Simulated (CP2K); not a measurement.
Worked example: self-consistent single point of a (001) slab of Hf (cut from a parent of space group no. 194; 2 atoms in the cell) in CP2K.

Level of theory: PBE, GPW, DZVP-MOLOPT-SR-GTH basis, GTH-PBE potentials (GTH_POTENTIALS) (CP2K).

The change in words: vacuum of 3 angstrom (first run: 14 Å). Reference geometry:
```
Hf
1.0
    3.20595     0.00000     0.00000
   -1.60298     2.77643     0.00000
    0.00000     0.00000    16.53760
Hf
2
Cartesian
  1.60298   0.92548   7.00000
  0.00000   1.85096   9.53760
```

Reference input (self-consistent single point, DFT PBE, GPW, DZVP-MOLOPT-SR-GTH basis, GTH-PBE potentials (GTH_POTENTIALS)): CUTOFF = 500 Ry; REL_CUTOFF = 40 Ry; SMEAR/METHOD = FERMI_DIRAC; ELECTRONIC_TEMPERATURE = 1160.45 K; KPOINTS/SCHEME = MONKHORST-PACK 6 6 1; GAMMA_CENTERED = T; XC_FUNCTIONAL = PBE; Hf/BASIS_SET = DZVP-MOLOPT-SR-GTH-q12; Hf/POTENTIAL = GTH-PBE-q12; METHOD = GPW; EPS_DEFAULT = 1e-10; NGRIDS = 5. This run's input differs from it in these lines:

```diff
@@ -66,3 +66,3 @@
       B -1.60297500 2.77643400 0.00000000
-      C 0.00000000 0.00000000 16.53759600
+      C 0.00000000 0.00000000 5.53759500
       PERIODIC XYZ
@@ -71,4 +71,4 @@
       SCALED
-      Hf       0.66666700     0.33333300     0.42327800
-      Hf       0.33333300     0.66666700     0.57672200
+      Hf       0.66666700     0.33333300     0.27087600
+      Hf       0.33333300     0.66666700     0.72912400
     &END COORD
```

The program printed (abridged):

```
 SCF WAVEFUNCTION OPTIMIZATION

  Step     Update method      Time    Convergence         Total energy    Change
     1 NoMix/Diag. 0.20E+00      -     2.12871513       -98.7900296756 -9.88E+01
     2 Broy./Diag. 0.20E+00      -     0.01256434       -99.4177743953 -6.28E-01
     3 Broy./Diag. 0.20E+00      -     0.07077398       -98.7096119973  7.08E-01
     4 Broy./Diag. 0.20E+00      -     0.00135691       -98.4442062295  2.65E-01
     5 Broy./Diag. 0.20E+00      -     0.00184546       -98.4724713214 -2.83E-02
     6 Broy./Diag. 0.20E+00      -     0.00015480       -98.4777369264 -5.27E-03
     7 Broy./Diag. 0.20E+00      -     0.00032707       -98.4793696412 -1.63E-03
     8 Broy./Diag. 0.20E+00      -     0.00001945       -98.4795143260 -1.45E-04
     9 Broy./Diag. 0.20E+00      -     0.00003464       -98.4789552022  5.59E-04
    10 Broy./Diag. 0.20E+00      -     0.00000095       -98.4787776181  1.78E-04
  *** SCF run converged in    10 steps ***

  Overlap energy of the core charge distribution:               0.00000000000771
  Self energy of the core charge distribution:               -145.07732148370874
  Core Hamiltonian energy:                                     30.82332030779919
  Hartree energy:                                              27.87065305670420
  Exchange-correlation energy:                                -12.09196241043679
  Electronic entropic energy:                                  -0.00346709114005
  Fermi energy:                                                 0.35290365402299

  Total energy:                                               -98.47877761811158
  Total energy (extrapolated to T->0):                        -98.47704407254155

                     Mulliken Population Analysis

   [... lines left out ...]

 STRESS| Analytical stress tensor [bar]
 STRESS|                        x                   y                   z
 STRESS|      x        1.24808985302E+04  -5.89938073220E+00   2.12017307342E-01
 STRESS|      y       -5.89938073220E+00   1.24740940047E+04  -1.59051375976E-01
 STRESS|      z        2.12017307342E-01  -1.59051375976E-01  -1.59892441313E+05
 STRESS| 1/3 Trace                                            -4.49791495926E+04
```

The run converged in 10 iterations. Against the reference run the free energy falls by 1.00 eV/atom and the largest force goes from 1.116 to 0.767 eV/Å and reverses direction, from pulling the two layers together to pulling them apart. With only 3 Å between them, the periodic images bond across the gap: the cell is closer to a stretched bulk crystal than to an isolated slab, so the drop is no surface property. The single k-point along z, fit for a wide vacuum, no longer samples the bands properly here, so the size of the drop is not converged either.

The starting cell has typed, rounded lattice constants, without a prior relaxation at this level. The slab is cut from that crystal, and its faces are unrelaxed. Its lattice was rescaled by up to half a per cent. Values carry the incompleteness of an atom-centred basis.

Cost on one core of a shared machine: roughly 40 s.
